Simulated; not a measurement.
Consider the following.

```
CELL_PARAMETERS angstrom
      5.64602     0.19788     0.19788
      0.19788     5.64602     0.19788
      0.19788     0.19788     5.64602
ATOMIC_POSITIONS crystal
  Cs 0.00000 0.00000 0.00000
  Pb 0.50000 0.50000 0.50000
  Cl 0.00000 0.50000 0.50000
  Cl 0.50000 0.00000 0.50000
  Cl 0.50000 0.50000 0.00000
```

Calculation: PBEsol with spin-orbit coupling, rigid bands (plane waves, PAW). Condition of this run: uniaxial stress along [111] of -1 GPa (compression positive) (the target of the relaxation). How the cell was made: cubic perovskite phase, cell and atoms relaxed with PBEsol, then loaded as said. The five-atom cell leaves out the octahedral tilts of the room-temperature phase, which change the gap and masses.

Q: Predict the electron conductivity mass (n e² τ/σ) of dilute electrons at 300 K along the Cartesian axes x, y and z (from σ_xx, σ_yy and σ_zz).

A: 0.177 mₑ.

Q: What conductivity effective mass do dilute holes have at 300 K along the same axes?

A: 0.159 mₑ. The stress makes both carriers anisotropic: they are lighter along [111] than across it.

Q: And the band gap?

A: 0.68 eV at this level; semilocal functionals usually fall short of the measured gap.

Rigid bands, one relaxation time for all states, no polarons.
